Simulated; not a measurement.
## Predicting one run from its neighbours: the energy against the vacuum, a (001) slab of LiCl (cut from a parent of space group no. 225; 8 atoms in the cell)

```
CELL_PARAMETERS angstrom
      3.64543     0.00000     0.00000
     -3.64543     3.64543     0.00000
      0.00000     0.00000    37.73311
ATOMIC_POSITIONS crystal
  Cl 0.00000 0.50000 0.46584
  Cl 0.00000 0.00000 0.39753
  Cl 0.00000 0.50000 0.60247
  Cl 0.00000 0.00000 0.53416
  Li 0.00000 0.00000 0.46584
  Li 0.00000 0.50000 0.39753
  Li 0.00000 0.00000 0.60247
  Li 0.00000 0.50000 0.53416
```

Computed with PBEsol, default PAW files made with PBE (plane waves).

Base settings: basis.ecutwfc = 30.9 Ry; kpoints.mp_grid.grid = 9 9 1; hamiltonian.xc = pbesol; hamiltonian.pseudopotentials = {kind: paw} (the program's default PAW files); scf.occupations.method = fermi_dirac; scf.occupations.width = 0.0037 Ry.

The last step of the ladder, which sets the zero, is vacuum between outermost atoms (Å) = 30.0.

The starting cell has typed, rounded lattice constants, without a prior relaxation at this level. The slab is cut from that crystal, and its faces are unrelaxed. Its lattice was rescaled by up to half a per cent. Spin polarisation is off, though cut faces can carry moments; a gap of a slab can lie between surface states.

The differences are negative here: closer images bind.

An empirical form: the interaction of two facing surfaces decays exponentially with the gap, by the tails of the wave functions or, on ionic faces, by the in-plane pattern of charges: ln|ΔF| = a + b·d. One k-point is taken across the vacuum.

| vacuum (Å) | size of F less the last step's (meV/atom) | ln of it |
|---|---|---|
| 3.0 | 31.17 | 3.439 |
| 4.0 | 6.59 | 1.886 |
| 5.0 | 1.22 | 0.199 |
| 6.0 | ? | ? |
| 7.0 | 0.05 | -2.996 |

Fit the line to the 4 rows given and predict the withheld one.

Means: x̄ = 4.7500, ȳ = 0.63200. Σ(x − x̄)(y − ȳ) = -14.12 and Σ(x − x̄)² = 8.750, so b = -1.614 and a = ȳ − b·x̄ = 8.2985; the decay length is 0.62 Å. The largest residual of the fitted rows is 0.043. At x = 6.0 the line gives -1.386, that is 0.25 meV/atom. The run gave 0.25 meV/atom, a miss of 0.00 meV/atom (0 %). The table is a window of a longer ladder. The rows were chosen because the form fits them, the withheld one included, so this shows the method and is no test of the form.

Left out of this page: 7 runs of the series outside the window shown, repeating another row's setting, or not comparable.

Keys are those of the program.
